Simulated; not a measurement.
Consider a (110) superlattice of 1 layers of MgS and 19 of ZnSe (both in the zinc blende type), in-plane lattice that of GaAs; the cell holds Mg1S1Zn19Se19 (MgS held in this type, which need not be the stable form); the substrate's cell, relaxed on its own mesh, departs from cubic by 0.1 %.

Level of theory: PBE (plane waves to 420 eV, PAW). Spin–orbit coupling is left out; PBE gaps are too small against experiment. Its k-point mesh 6×4×1, Fermi–Dirac width 0.01 eV.

Problem. Predict its period and gap.

Solution. The period is 40.45 Å and the in-plane lattice vector comes out as 4.064 Å. The strain of bulk MgS held on this lattice, in plane and along the normal is +0.87 and +0.77 %, then -0.69 % and the PBE gap of the superlattice over the mesh and listed points off it is 1.20 eV.
